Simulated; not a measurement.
**CrGe (model structure, from the rocksalt type, Fm-3m, No. 225)**

The numbers are results of r²SCAN (plane waves, PAW), not measurements.

Numerical settings: plane-wave cutoff 500 eV, 14×14×14 k mesh, Fermi–Dirac smearing 0.05 eV, spin-polarised with parallel moments, scalar-relativistic PAW data made under PBE.

Cell (relaxed at this level):

```
CELL_PARAMETERS angstrom
      0.00000     2.52461     2.52461
      2.52461     0.00000     2.52461
      2.52461     2.52461     0.00000
ATOMIC_POSITIONS crystal
  Ge 0.00000 0.00000 0.00000
  Cr 0.50000 0.50000 0.50000
```

For CrGe (model structure, from the rocksalt type, Fm-3m, No. 225), the magnetic moment (largest site, within a sphere) comes out as 2.64 μB. The band gap is none.

Note: the magnetic order was assumed, not searched for or taken from measurement; the cell keeps the symmetry of its start, so it can be a saddle point.

Moments are spin moments.

Spin–orbit coupling is not included.

Computed values are for the static lattice.

The result took roughly 2.9 core-minutes.

A model structure was made by putting elements into a prototype or built by hand; it is no filed structure, need not be a known phase, and can be a saddle point held by its symmetry.
